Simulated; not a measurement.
System: LuIr₂ (Fd-3m, No. 227). Method: PBE (plane waves, PAW).

Settings: plane-wave cutoff 520 eV, 14×14×14 k mesh, Fermi–Dirac smearing 0.05 eV, no spin polarisation, scalar-relativistic PAW data made under PBE.

Computed at the level's own relaxed cell.

Q: Predict the lattice constant a and bulk modulus.

A: 
- lattice constant a = 7.514 Å
- bulk modulus = 207 GPa

Note: the bulk modulus is −V dP/dV from two relaxed cells at ±2 % in volume.

Spin–orbit coupling is not included.

Static lattice: no zero-point or thermal effects.
